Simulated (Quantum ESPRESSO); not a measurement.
# A self-consistent single point of Li₃YSb₂ (P-3m1, 6 atoms in the cell) with Quantum ESPRESSO

Level of theory: PBEsol, PseudoDojo standard norm-conserving (PBESOL) pseudopotentials (plane waves; Quantum ESPRESSO).

Input:

```fortran
&CONTROL
 calculation = 'scf',
 prefix = 'Li3YSb2',
 outdir = './tmp/',
 pseudo_dir = './',
 tprnfor = .true.,
 tstress = .true.,
/
&SYSTEM
 ibrav = 0,
 nat = 6,
 ntyp = 3,
 ecutwfc = 80,
 occupations = 'smearing',
 smearing = 'fd',
 degauss = 0.0099958,
/
&ELECTRONS
 conv_thr = 1.0d-10,
 mixing_beta = 0.3,
/
ATOMIC_SPECIES
Li     6.9400  Li.upf
Y     88.9058  Y.upf
Sb   121.7600  Sb.upf
ATOMIC_POSITIONS {angstrom}
Li    0.0000000000    2.6162512656    4.6790627639
Li    2.2657400587    1.3081256328    2.5083272361
Li    0.0000000000    0.0000000000    3.5936950000
Y     0.0000000000    0.0000000000    0.0000000000
Sb    0.0000000000    2.6162512656    1.7914569575
Sb    2.2657400587    1.3081256328    5.3959330425
K_POINTS {automatic}
6 6 3  0 0 0
CELL_PARAMETERS {angstrom}
   4.5314801174     0.0000000000     0.0000000000
  -2.2657400587     3.9243768984     0.0000000000
   0.0000000000     0.0000000000     7.1873900000
```

Output (repeated stretches shortened):

```
     Message from routine setup:
     using ibrav=0 with symmetry is DISCOURAGED, use correct ibrav instead
     G-vector sticks info
     --------------------
     sticks:   dense  smooth     PW     G-vecs:    dense   smooth      PW
     Sum        1627    1627    451                83459    83459   12323

     bravais-lattice index     =            0
     lattice parameter (alat)  =       8.5633  a.u.
     unit-cell volume          =     862.5387 (a.u.)^3
     number of atoms/cell      =            6
     number of atomic types    =            3
     number of electrons       =        50.00
     number of Kohn-Sham states=           30
     kinetic-energy cutoff     =      80.0000  Ry
     charge density cutoff     =     320.0000  Ry
     scf convergence threshold =      1.0E-10
     mixing beta               =       0.3000
     number of iterations used =            8  plain     mixing
     Exchange-correlation= PBESOL
                           (   1   4  10   8   0   0   0)

     crystal axes: (cart. coord. in units of alat)
               a(1) = (   1.000000   0.000000   0.000000 )
               a(2) = (  -0.500000   0.866025   0.000000 )
               a(3) = (   0.000000   0.000000   1.586102 )

     reciprocal axes: (cart. coord. in units 2 pi/alat)
               b(1) = (  1.000000  0.577350 -0.000000 )
               b(2) = (  0.000000  1.154701  0.000000 )
               b(3) = (  0.000000 -0.000000  0.630476 )

     ./Li.upf
     Pseudo is Norm-conserving, Zval =  3.0
     Using radial grid of 1944 points,  4 beta functions with:

     ./Y.upf
     Pseudo is Norm-conserving + core correction, Zval = 11.0
     Using radial grid of 1746 points,  6 beta functions with:

     ./Sb.upf
     Pseudo is Norm-conserving + core correction, Zval = 15.0
     Using radial grid of 1426 points,  8 beta functions with:

     atomic species   valence    mass     pseudopotential
     Li                3.00     6.94000     Li( 1.00)
     Y                11.00    88.90580     Y ( 1.00)
     Sb               15.00   121.76000     Sb( 1.00)

     12 Sym. Ops., with inversion, found

   Cartesian axes

     site n.     atom                  positions (alat units)
         1        Li     tau(   1) = (   0.0000000   0.5773503   1.0325683  )
         2        Li     tau(   2) = (   0.5000000   0.2886751   0.5535338  )
         3        Li     tau(   3) = (   0.0000000   0.0000000   0.7930510  )
         4        Y      tau(   4) = (   0.0000000   0.0000000   0.0000000  )
         5        Sb     tau(   5) = (   0.0000000   0.5773503   0.3953359  )
         6        Sb     tau(   6) = (   0.5000000   0.2886751   1.1907661  )

     number of k points=    17  Fermi-Dirac smearing, width (Ry)=  0.0100
                       cart. coord. in units 2pi/alat
        k(    1) = (   0.0000000   0.0000000   0.0000000), wk =   0.0185185
        k(    2) = (   0.0000000   0.0000000   0.2101588), wk =   0.0370370
        k(    3) = (   0.0000000   0.1924501   0.0000000), wk =   0.1111111
   [... 14 lines left out ...]

     Dense  grid:    83459 G-vectors     FFT dimensions: (  50,  50,  80)

     Initial potential from superposition of free atoms

     starting charge      49.9806, renormalised to      50.0000

     Self-consistent Calculation

     iteration #  1     ecut=    80.00 Ry     beta= 0.30
     Davidson diagonalization with overlap
     ethr =  1.00E-02,  avg # of iterations =  4.2

     Threshold (ethr) on eigenvalues was too large:
     Diagonalizing with lowered threshold

     Davidson diagonalization with overlap
     ethr =  3.89E-04,  avg # of iterations =  4.4

     total energy              =    -487.87533459 Ry
     estimated scf accuracy    <       0.20730776 Ry

     iteration #  2     ecut=    80.00 Ry     beta= 0.30
     Davidson diagonalization with overlap
     ethr =  4.15E-04,  avg # of iterations =  3.5

     total energy              =    -487.91268236 Ry
     estimated scf accuracy    <       0.03478635 Ry

     iteration #  3     ecut=    80.00 Ry     beta= 0.30
     Davidson diagonalization with overlap
     ethr =  6.96E-05,  avg # of iterations =  3.2

     total energy              =    -487.91491235 Ry
     estimated scf accuracy    <       0.00709080 Ry

   [... 8 blocks of this kind left out ...]

     iteration # 12     ecut=    80.00 Ry     beta= 0.30
     Davidson diagonalization with overlap
     ethr =  7.51E-12,  avg # of iterations =  5.0

     total energy              =    -487.91600391 Ry
     estimated scf accuracy    <          3.3E-09 Ry

     iteration # 13     ecut=    80.00 Ry     beta= 0.30
     Davidson diagonalization with overlap
     ethr =  6.67E-12,  avg # of iterations =  2.6

     End of self-consistent calculation

          k = 0.0000 0.0000 0.0000 ( 10419 PWs)   bands (ev):

   -38.0965 -37.4133 -37.4104 -35.1066 -20.1119 -20.1119 -20.1105 -20.1105
   -20.0960 -20.0949 -20.0915 -20.0915 -20.0901 -20.0901 -15.1157 -15.0751
   -15.0751  -1.7701  -0.6624   3.8538   6.4200   6.4200   8.0522   8.0522
     8.4293   9.2304   9.3662   9.3662  10.6655  10.6940

          k = 0.0000 0.0000 0.2102 ( 10389 PWs)   bands (ev):

   -38.0965 -37.4133 -37.4104 -35.1066 -20.1131 -20.1131 -20.1094 -20.1094
   -20.0959 -20.0949 -20.0917 -20.0917 -20.0900 -20.0900 -15.1157 -15.0751
   -15.0751  -1.5697  -0.9982   4.6975   6.5482   6.5482   6.6533   7.7163
     7.7163   9.2024   9.2024   9.4173  10.7717  11.1650

   [... 15 blocks of this kind left out ...]

     the Fermi energy is     8.1550 ev

!    total energy              =    -487.91600391 Ry
     estimated scf accuracy    <          7.3E-11 Ry
     smearing contrib. (-TS)   =      -0.00277768 Ry
     internal energy E=F+TS    =    -487.91322623 Ry

     The total energy is F=E-TS. E is the sum of the following terms:
     one-electron contribution =    -210.63565550 Ry
     hartree contribution      =     119.94853273 Ry
     xc contribution           =    -115.61414555 Ry
     ewald contribution        =    -281.61195791 Ry

     convergence has been achieved in  13 iterations

     Forces acting on atoms (cartesian axes, Ry/au):

     atom    1 type  1   force =     0.00000000    0.00000000    0.00027968
     atom    2 type  1   force =     0.00000000    0.00000000   -0.00027968
     atom    3 type  1   force =    -0.00000000    0.00000000    0.00000000
     atom    4 type  2   force =    -0.00000000    0.00000000    0.00000000
     atom    5 type  3   force =     0.00000000   -0.00000000   -0.00398515
     atom    6 type  3   force =     0.00000000    0.00000000    0.00398515

     Total force =     0.005650     Total SCF correction =     0.000026

          total   stress  (Ry/bohr**3)                   (kbar)     P=      -16.88
  -0.00010063  -0.00000000   0.00000000          -14.80       -0.00        0.00
  -0.00000000  -0.00010063  -0.00000000           -0.00      -14.80       -0.00
   0.00000000   0.00000000  -0.00014307            0.00        0.00      -21.05

   JOB DONE.
```

The run converged in 13 iterations.

The starting cell comes from a database of computed structures (which also holds hypothetical and non-ambient phases and stackings), without a prior relaxation at this level.

Cost on one core of a shared machine: roughly 70 s.
